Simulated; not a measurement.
**Response to strain in TiB2**

Base system: TiB₂ (space group P6/mmm, No. 191; a = 2.994 Å, c = 3.160 Å). Axes: x lies along a and z along c of the hexagonal cell.

Strains are applied to the cell and any free atomic positions relax.

Computed with LDA, PAW, 420 eV (no spin-orbit coupling).

Candidates:
(a) tensor shear ε_xz = +1.14 %
(b) tensor shear ε_xz = +0.57 %
(c) tensor shear ε_xz = +2.00 %
(d) tensor shear ε_xz = +1.43 %

Notes on the quantities. energy relative to the base: free energy F.

Q: Order them by energy relative to the base, lowest first.

A: (b) tensor shear ε_xz = +0.57 % (+1.0 meV/atom), (a) tensor shear ε_xz = +1.14 % (+3.8 meV/atom), (d) tensor shear ε_xz = +1.43 % (+6.0 meV/atom), (c) tensor shear ε_xz = +2.00 % (+12 meV/atom)

A case with no gap was solved on a k-mesh chosen for an insulator, which is coarse for it. Without a gap, meshes like the base's 13×13×10 leave anisotropic stresses uncertain by several tenths of a GPa, and small strain energies with them. Whether these cells are dynamically stable was not tested. All final runs are without spin polarisation.
